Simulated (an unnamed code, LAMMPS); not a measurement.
## Amorphous carbon, 1000 atoms, cooled at 50 K/ps under 6 GPa

Cell 20.54 × 20.54 × 20.54 Å, C1000, 1000 atoms. Prepared with Erhart-Albe potential (SiC_Erhart-Albe.tersoff) in LAMMPS: heated to 4700 K at 1.8 g/cm3, cooled to 500 K at 50 K/ps under 6 GPa, released and minimised. 

Method: PBE, support functions at accuracy medium on the grid of 420 eV (PAW; the unnamed code).

Basis: localised support functions (accuracy medium) on a full density matrix. k-points: zone centre alone; occupations: Fermi-Dirac, 0.050 eV; spin polarisation not allowed. Scalar-relativistic, no spin-orbit coupling.

The relaxation was stopped after a set number of steps, with force components up to 1.600 eV/Å left.

| Property | Result |
|---|---|
| energy over the perfect crystal(s), per atom | 0.681 eV/atom |
| electronic character of the cell | no gap resolved at this smearing |
| coordination (neighbours within 1.695 Å) | 3.4 % 2-fold, 86.2 % 3-fold, 10.4 % 4-fold |
| C-C bonds, mean ± spread | 1.481 ± 0.072 Å |
| bond angles, mean ± spread | 117.2° ± 11.5° |
| pressure | -6.81 GPa |
| cost of the final run | roughly 2.3 core-hours, 18 SCF iterations, 16 GiB |
